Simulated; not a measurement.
Starting geometry of a relaxation of a model of amorphous Si24O51Gd2, as a machine-learned potential (CHGNet) left it. It is a model cell: composition and starting density were chosen by hand, and all elements were melted together.

```yaml
crystal:
  lattice:
    - [10.51685, 0.00000, 0.00000]
    - [0.00000, 10.51685, 0.00000]
    - [0.00000, 0.00000, 10.51685]
  atoms:
    - { symbol: Si, position: [0.42616, 0.11448, 0.21034] }
    - { symbol: Si, position: [0.46600, 0.85533, 0.32546] }
    - { symbol: Si, position: [0.49939, 0.29151, 0.78082] }
    - { symbol: Si, position: [0.88672, 0.88896, 0.12618] }
    - { symbol: Si, position: [0.53422, 0.45104, 0.55445] }
    - { symbol: Si, position: [0.23919, 0.77699, 0.48453] }
    - { symbol: Si, position: [0.84676, 0.24422, 0.36024] }
    - { symbol: Si, position: [0.86365, 0.05645, 0.89205] }
    - { symbol: Si, position: [0.71403, 0.09423, 0.12831] }
    - { symbol: Si, position: [0.22288, 0.21024, 0.78355] }
    - { symbol: Si, position: [0.19915, 0.47348, 0.84204] }
    - { symbol: Si, position: [0.19969, 0.96610, 0.68819] }
    - { symbol: Si, position: [0.51371, 0.73470, 0.05916] }
    - { symbol: Si, position: [0.93800, 0.57124, 0.80513] }
    - { symbol: Si, position: [0.38909, 0.36307, 0.31164] }
    - { symbol: Si, position: [0.43832, 0.88987, 0.82747] }
    - { symbol: Si, position: [0.86832, 0.52330, 0.29730] }
    - { symbol: Si, position: [0.37745, 0.63935, 0.68316] }
    - { symbol: Si, position: [0.92103, 0.85276, 0.69065] }
    - { symbol: Si, position: [0.21271, 0.24934, 0.04379] }
    - { symbol: Si, position: [0.95013, 0.78957, 0.39939] }
    - { symbol: Si, position: [0.42243, 0.45564, 0.02140] }
    - { symbol: Si, position: [0.78935, 0.62994, 0.04126] }
    - { symbol: Si, position: [0.09209, 0.35346, 0.28334] }
    - { symbol: O, position: [0.88876, 0.85698, 0.53324] }
    - { symbol: O, position: [0.00606, 0.25226, 0.36537] }
    - { symbol: O, position: [0.78448, 0.54221, 0.16841] }
    - { symbol: O, position: [0.42069, 0.60904, 0.03240] }
    - { symbol: O, position: [0.47631, 0.43983, 0.40962] }
    - { symbol: O, position: [0.87009, 0.65720, 0.37835] }
    - { symbol: O, position: [0.10406, 0.28950, 0.14126] }
    - { symbol: O, position: [0.53957, 0.97195, 0.74868] }
    - { symbol: O, position: [0.17878, 0.11878, 0.66961] }
    - { symbol: O, position: [0.82267, 0.94853, 0.77055] }
    - { symbol: O, position: [0.67991, 0.42399, 0.57657] }
    - { symbol: O, position: [0.32533, 0.16654, 0.10312] }
    - { symbol: O, position: [0.43206, 0.40135, 0.16540] }
    - { symbol: O, position: [0.32448, 0.54554, 0.79582] }
    - { symbol: O, position: [0.49447, 0.59502, 0.59574] }
    - { symbol: O, position: [0.44749, 0.36226, 0.65126] }
    - { symbol: O, position: [0.43877, 0.75195, 0.76197] }
    - { symbol: O, position: [0.56397, 0.91017, 0.43190] }
    - { symbol: O, position: [0.90657, 0.71184, 0.74744] }
    - { symbol: O, position: [0.23578, 0.38395, 0.33394] }
    - { symbol: O, position: [0.08235, 0.56567, 0.87374] }
    - { symbol: O, position: [0.94433, 0.97765, 0.00797] }
    - { symbol: O, position: [0.79996, 0.18224, 0.22476] }
    - { symbol: O, position: [0.63006, 0.21992, 0.74637] }
    - { symbol: O, position: [0.91859, 0.17062, 0.80981] }
    - { symbol: O, position: [0.80726, 0.39644, 0.36296] }
    - { symbol: O, position: [0.74343, 0.11123, 0.97712] }
    - { symbol: O, position: [0.25449, 0.91636, 0.55263] }
    - { symbol: O, position: [0.26456, 0.40291, 0.98354] }
    - { symbol: O, position: [0.15755, 0.17752, 0.92181] }
    - { symbol: O, position: [0.95015, 0.88043, 0.27094] }
    - { symbol: O, position: [0.74457, 0.94426, 0.15865] }
    - { symbol: O, position: [0.46545, 0.85947, 0.97907] }
    - { symbol: O, position: [0.17251, 0.35356, 0.75080] }
    - { symbol: O, position: [0.79298, 0.16814, 0.48484] }
    - { symbol: O, position: [0.29189, 0.94377, 0.81070] }
    - { symbol: O, position: [0.65124, 0.68778, 0.00644] }
    - { symbol: O, position: [0.56544, 0.12501, 0.14738] }
    - { symbol: O, position: [0.88853, 0.74578, 0.06879] }
    - { symbol: O, position: [0.83845, 0.54517, 0.92217] }
    - { symbol: O, position: [0.38987, 0.97312, 0.25444] }
    - { symbol: O, position: [0.37492, 0.20345, 0.81447] }
    - { symbol: O, position: [0.25243, 0.66939, 0.59623] }
    - { symbol: O, position: [0.35267, 0.76419, 0.38262] }
    - { symbol: O, position: [0.41684, 0.21138, 0.33106] }
    - { symbol: O, position: [0.09879, 0.75887, 0.42462] }
    - { symbol: O, position: [0.93201, 0.46586, 0.69798] }
    - { symbol: O, position: [0.06464, 0.89871, 0.71679] }
    - { symbol: O, position: [0.01847, 0.48905, 0.26793] }
    - { symbol: O, position: [0.52485, 0.76770, 0.20957] }
    - { symbol: O, position: [0.50895, 0.38713, 0.91235] }
    - { symbol: Gd, position: [0.64862, 0.01624, 0.58815] }
    - { symbol: Gd, position: [0.81912, 0.30046, 0.66861] }
```

The numbers are results of PBE, scalar-relativistic without spin-orbit coupling (plane waves to 420 eV, PAW), not measurements. Sampling: the zone centre alone; Fermi-Dirac width 0.01 eV; collinear spin, started from moments on atoms; no Hubbard U, moments started parallel, and no other order was tried (at the end a net moment of 0.0 μB, with unpaired spins of both signs, a broken-symmetry state; no other order was tried). The cell may change its shape at fixed volume.

Cut-offs for bonds: Si-Si 2.60 Å, Si-O 1.98 Å, Si-Gd 3.38 Å, O-O 1.58 Å, O-Gd 2.88 Å, Gd-Gd 4.31 Å. Two cations that share two anions don't count as bonded, nor two that share one unless they lie closer than Si-Si 2.38 Å, Si-Gd 3.28 Å, Gd-Gd 4.19 Å.

Q: What does the relaxation do?

A: The energy falls by 12 meV/atom in 22 steps, and the largest force component goes from 0.30 to 0.019 eV/Å. The calculation finished and met its thresholds. Stress components of up to 0.5 GPa stay. Mean coordination at one set of cut-offs (metal atoms count anions alone where O, N, F or Cl are present): Si 4.00 to 4.04, O 2.08 to 2.08, Gd 5.00 to 5.00. The rise for Si is a Si-Gd contact that comes within the cut-off, not a further oxygen neighbour.

Q: Which 12 atoms move most, and how (Å, apart from the cell's own change and a common shift)?

A: 
```csv
atom,dx,dy,dz
O35,-0.10,0.32,0.30
O39,-0.35,-0.06,-0.27
O29,0.19,-0.33,0.01
O44,0.02,-0.16,0.31
O37,-0.18,-0.24,0.08
Si15,-0.04,-0.23,0.17
O52,-0.22,0.08,-0.17
O57,-0.10,-0.26,0.05
O43,0.27,0.08,-0.01
O28,0.08,-0.18,0.19
O58,0.16,0.06,-0.20
O67,-0.12,0.22,0.08
```
